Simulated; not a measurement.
Given:

```yaml
crystal:
  lattice:
    - [3.56704, 0.00000, 0.00000]
    - [0.00000, 3.56704, 0.00000]
    - [0.00000, 0.00000, 5.16594]
  atoms:
    - { symbol: Hf, position: [0.50000, 0.50000, 0.50000] }
    - { symbol: Hf, position: [0.00000, 0.00000, 0.00000] }
    - { symbol: O, position: [0.00000, 0.50000, 0.70010] }
    - { symbol: O, position: [0.00000, 0.50000, 0.20010] }
    - { symbol: O, position: [0.50000, 0.00000, 0.79990] }
    - { symbol: O, position: [0.50000, 0.00000, 0.29990] }
```

Method: PBEsol, rigid bands (plane waves, PAW, scalar-relativistic). How the cell was made: cell and atoms relaxed with PBEsol.

**Question.** Predict the hole conductivity mass (n e² τ/σ) at 300 K, by direction if it differs.

**Answer.** 1.95 (x), 1.95 (y), 1.64 (z) mₑ.

**Question.** What conductivity effective mass do dilute electrons have at 300 K?

**Answer.** 0.82 (x), 0.82 (y), 1.10 (z) mₑ.

**Question.** And the band gap?

**Answer.** 4.57 eV at this level; semilocal functionals usually fall short of the measured gap.

Rigid bands, one relaxation time for all states, no polarons. Spin-orbit coupling is left out; where it splits the top of the valence band it changes the hole mass and lowers the gap.

HfO2 (P4_2/nmc) is not the form stable at room temperature and pressure; it is a metastable, high-pressure, high- or low-temperature or hypothetical form.
